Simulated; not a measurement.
## A computed series for GaCuSe2: response to strain

Start from GaCuSe2 in the chalcopyrite structure (space group I-42d, No. 122; a = 5.5084 Å, c = 10.9615 Å). Axes: x, y, z lie along a, b, c of the conventional cell.

Strains are applied to the cell and any free atomic positions relax; under biaxial strain the out-of-plane vector relaxes too.

Method: LDA, scalar-relativistic without spin-orbit coupling.

Notes on the quantities. energy relative to the base: free energy F; in-plane stress: mean in-plane stress (compression positive).

```json
[
 {"change": "base", "energy relative to the base": "0 meV/atom", "in-plane stress": "–", "out-of-plane strain": "–", "shortest interatomic distance": "2.353 Å", "band gap": "0.17 eV"},
 {"change": "biaxial strain +0.75 %, plane normal [001], relaxed out of plane", "energy relative to the base": "…", "in-plane stress": "…", "out-of-plane strain": "…", "shortest interatomic distance": "…", "band gap": "…"},
 {"change": "biaxial strain +1.50 %, plane normal [001], relaxed out of plane", "energy relative to the base": "+2.6 meV/atom", "in-plane stress": "-1.3 GPa", "out-of-plane strain": "-1.83 %", "shortest interatomic distance": "2.364 Å", "band gap": "0.09 eV"},
 {"change": "biaxial strain +2.25 %, plane normal [001], relaxed out of plane", "energy relative to the base": "+5.8 meV/atom", "in-plane stress": "-1.9 GPa", "out-of-plane strain": "-2.77 %", "shortest interatomic distance": "2.370 Å", "band gap": "0.06 eV"},
 {"change": "biaxial strain +3.00 %, plane normal [001], relaxed out of plane", "energy relative to the base": "+10 meV/atom", "in-plane stress": "–", "out-of-plane strain": "–", "shortest interatomic distance": "2.376 Å", "band gap": "zero"}
]
```

Task: Fill in the withheld entries from the trend.

Result: 
- biaxial strain +0.75 %, plane normal [001], relaxed out of plane, energy relative to the base: +0.7 meV/atom
- biaxial strain +0.75 %, plane normal [001], relaxed out of plane, in-plane stress: -0.7 GPa
- biaxial strain +0.75 %, plane normal [001], relaxed out of plane, out-of-plane strain: -0.91 %
- biaxial strain +0.75 %, plane normal [001], relaxed out of plane, shortest interatomic distance: 2.358 Å
- biaxial strain +0.75 %, plane normal [001], relaxed out of plane, band gap: 0.13 eV

Whether these cells are dynamically stable was not tested. The final runs are not spin-polarised. Gaps under 0.05 eV, about the width of the smearing, are given as zero. The zero or small gap of GaCuSe2 can change with the level of theory.
